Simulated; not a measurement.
Cell and atoms of amorphous C60N6: The frame is taken from the quench, at a set temperature of 300 K (mean kinetic temperature of the stretch 464 K), run with the CHGNet potential and a short-range wall. N atoms were pushed apart under 1.9 Å during the dynamics, to hinder bonds among them. The volume is set by the preparation, not predicted. It is a model cell: composition and starting density were chosen by hand, and all elements were melted together. Levels lie close to the Fermi energy in this frame, and no moments were tried. The stretch lasted under a few ps.

```
CELL_PARAMETERS angstrom
      8.29533     0.00000     0.00000
      0.00000     8.29533     0.00000
      0.00000     0.00000     8.29533
ATOMIC_POSITIONS crystal
  C  0.69226 0.77182 0.06431
  C  0.23979 0.81557 0.93134
  C  0.48313 0.63556 0.30341
  C  0.86094 0.54044 0.05002
  C  0.92351 0.78102 0.48184
  C  0.71216 0.61770 0.00121
  C  0.78592 0.56339 0.32402
  C  0.63841 0.63295 0.37652
  C  0.06171 0.54425 0.41305
  C  0.17844 0.26019 0.72537
  C  0.93600 0.42528 0.93275
  C  0.92140 0.62771 0.39363
  C  0.89695 0.27575 0.99416
  C  0.04634 0.00176 0.78845
  C  0.06712 0.53743 0.91682
  C  0.85977 0.19796 0.45696
  C  0.95998 0.82238 0.00778
  C  0.80649 0.88824 0.04537
  C  0.84303 0.13261 0.93268
  C  0.00962 0.65529 0.04968
  C  0.43319 0.13078 0.90584
  C  0.59605 0.19027 0.55566
  C  0.74814 0.19128 0.57513
  C  0.15080 0.66014 0.15554
  C  0.61683 0.92940 0.78325
  C  0.17439 0.09926 0.75703
  C  0.26354 0.24379 0.30376
  C  0.08792 0.32500 0.60215
  C  0.07956 0.88743 0.90685
  C  0.14614 0.15429 0.38499
  C  0.88241 0.30278 0.16745
  C  0.72711 0.04882 0.02763
  C  0.01920 0.22658 0.47325
  C  0.77624 0.92012 0.70966
  C  0.19787 0.55438 0.29741
  C  0.63752 0.72721 0.52564
  C  0.42103 0.17597 0.35754
  C  0.35823 0.62946 0.56008
  C  0.32249 0.03252 0.82229
  C  0.27029 0.35503 0.83138
  C  0.49185 0.82420 0.75005
  C  0.47053 0.53331 0.04979
  C  0.37826 0.40094 0.08838
  C  0.27212 0.72430 0.07397
  C  0.43894 0.68346 0.12944
  C  0.22211 0.57631 0.65965
  C  0.77882 0.81558 0.57058
  C  0.34711 0.86749 0.82209
  C  0.03902 0.89478 0.45977
  C  0.49534 0.71909 0.61675
  C  0.53104 0.07785 0.25705
  C  0.27053 0.39376 0.22634
  C  0.21300 0.51633 0.82801
  C  0.82210 0.17762 0.28064
  C  0.36769 0.28073 0.95889
  C  0.10756 0.48408 0.57343
  C  0.53850 0.82055 0.12222
  C  0.35148 0.61055 0.39520
  C  0.87801 0.04728 0.77080
  C  0.69537 0.10067 0.20382
  N  0.58472 0.04878 0.90678
  N  0.81997 0.45536 0.19076
  N  0.14667 0.97597 0.39624
  N  0.45304 0.21211 0.51598
  N  0.59630 0.51605 0.95542
  N  0.47209 0.94233 0.20382
```

Calculation: PBE-D3(BJ), scalar-relativistic without spin-orbit coupling (plane waves to 420 eV, PAW). Sampling: one k-point at (1/4, 1/4, 1/4); Fermi-Dirac width 0.05 eV; no spin polarisation. One k-point is coarse where levels lie close to the Fermi energy, as here: forces can move by some tenths of an eV/Å on a denser mesh.

Task: What static pressure (without the ions' kinetic part) does the frame have on this sampling and cutoff?

Result: 12.39 GPa

Task: Which atoms bear the largest forces, and how large is the r.m.s. force component?

Result: C11 (4.95 eV/Å along [0.62, 0.79, 0.03]), C39 (4.53 eV/Å along [-0.20, 0.92, -0.33]), C9 (4.03 eV/Å along [0.83, -0.56, -0.07]), C26 (3.96 eV/Å along [0.76, -0.57, 0.32]), C16 (3.77 eV/Å along [0.08, -0.04, -1.00]), C34 (3.55 eV/Å along [-0.91, 0.21, 0.35]), C31 (3.50 eV/Å along [-0.85, -0.33, 0.41]), C38 (3.27 eV/Å along [-0.53, -0.04, 0.85]). The r.m.s. component is 1.30 eV/Å.
